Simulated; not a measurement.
Amorphous Si₅₆O₅₆C₂₈, 140 atoms at 2.34 g/cm³, one PBE-relaxed geometry, zone centre. Methods: PBE, scalar-relativistic without spin-orbit coupling; r2SCAN, scalar-relativistic without spin-orbit coupling. Plane waves to 420 eV (r2SCAN 500 eV). So small a spacing shifts noticeably with the k-mesh, so it is a value of this cell and mesh. The higher rungs were started with moments on some atoms, which died out.

A CHGNet melt-quench gave the starting glass, which DFT then relaxed. O atoms were pushed apart under 1.9 Å during the dynamics, to hinder bonds among them. The hot cell started wider than the set density and was brought back towards it in steps. It is the lowest in DFT energy of 4 quenches. It is a model cell: composition and starting density were chosen by hand, and all elements were melted together. No dispersion term was used. Its density started from a set value of 2.34 and ended at 2.34 g/cm³. Cooling (nominally 240 K/ps over its main leg) ran many orders faster than in experiment, which tends to leave more defects and strain. A cell of this size samples the disorder only roughly. Volume and shape were free in the relaxation. On a 2×2×2 Γ-centred mesh force components of up to 0.20 eV/Å stay, since the relaxation ran on the zone centre alone.

The relaxation ran on the zone centre alone. At PBE the gap is 0.20 eV on a 2×2×2 Γ-centred mesh, and the spacing at the zone centre alone 0.27 eV.

What zone-centre spacing does r2SCAN give, roughly?

0.32 eV (+0.05 eV against PBE).

The highest filled and the lowest empty state spread over these numbers of atoms (participation numbers): PBE: 20.1 and 31.2; r2SCAN: 21.5 and 30.2.
